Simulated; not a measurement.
Starting structure for As on a O site (surface) in a 2x1 cell of the 1x1 (100) surface of monoclinic HfO2 (cut with top plane 2 O).

Host crystal: monoclinic HfO2, with a band gap (PBE, scalar-relativistic without spin-orbit coupling).

```
CELL_PARAMETERS angstrom
     10.42402     0.00000     0.00000
      0.00000     5.35246     0.00000
      0.00000     0.00000    28.50000
ATOMIC_POSITIONS crystal
  O  0.09314 0.86339 0.33630
  O  0.59314 0.86339 0.33630
  O  0.15686 0.36339 0.33630
  O  0.65686 0.36339 0.33630
  Hf 0.03646 0.16028 0.37287
  Hf 0.53646 0.16028 0.37287
  Hf 0.21354 0.66028 0.37287
  Hf 0.71354 0.66028 0.37287
  O  0.36947 0.90072 0.39944
  O  0.86947 0.90072 0.39944
  O  0.38053 0.40072 0.39944
  O  0.88053 0.40072 0.39944
  O  0.12160 0.43921 0.42373
  O  0.62160 0.43921 0.42373
  O  0.12840 0.93921 0.42373
  O  0.62840 0.93921 0.42373
  Hf 0.27678 0.17504 0.45058
  Hf 0.77678 0.17504 0.45058
  Hf 0.47322 0.67504 0.45058
  Hf 0.97322 0.67504 0.45058
  O  0.33351 0.50181 0.48738
  O  0.83351 0.50181 0.48738
  O  0.41649 0.00181 0.48738
  O  0.91649 0.00181 0.48738
  O  0.08351 0.67450 0.51262
  O  0.58351 0.67450 0.51262
  O  0.16649 0.17450 0.51262
  O  0.66649 0.17450 0.51262
  Hf 0.02678 0.00128 0.54942
  Hf 0.52678 0.00128 0.54942
  Hf 0.22322 0.50128 0.54942
  Hf 0.72322 0.50128 0.54942
  O  0.37160 0.73711 0.57627
  O  0.87160 0.73711 0.57627
  O  0.37840 0.23711 0.57627
  O  0.87840 0.23711 0.57627
  O  0.11947 0.27559 0.60056
  O  0.61947 0.27559 0.60056
  O  0.13053 0.77559 0.60056
  O  0.63053 0.77559 0.60056
  Hf 0.28646 0.01603 0.62713
  Hf 0.78646 0.01603 0.62713
  Hf 0.46354 0.51603 0.62713
  Hf 0.96354 0.51603 0.62713
  As 0.34314 0.31293 0.66370
  O  0.84314 0.31293 0.66370
  O  0.40686 0.81293 0.66370
  O  0.90686 0.81293 0.66370
```

Computed with PBE (plane waves to 420 eV, PAW).

Slab: 48 atoms, 9.3 Å thick at the start (thin: gaps and levels are the slab's own); k 2x4x1, smearing 0.01 eV, dipole-corrected; 4 atoms held, the rest relaxed; no symmetry held; spin-polarised, no spin-orbit, no U. Held atoms (counted from 1): 1, 2, 3, 4.

### Question
Which atoms move most when this structure relaxes, how far, and what energy is gained?

### Answer
the energy falls by 9.15 eV. The run ends with a moment of 1.0 μB a cell. Moves over a fifth of the largest (Å, atoms counted from 1):

```csv
atom,Δx,Δy,Δz
As45,-0.20,0.13,0.94
```

Path of the relaxation:

| step | E − E_final (eV) | largest force component (eV/Å) |
|---|---|---|
| 1 | 9.150 | 21.140 |
| 3 | 1.260 | 5.184 |
| 4 | 0.469 | 2.190 |
| 6 | 0.069 | 0.544 |
| 8 | 0.022 | 0.165 |
| 11 | 0.002 | 0.103 |
| 12 | 0.001 | 0.085 |
| 14 | 0.000 | 0.026 |
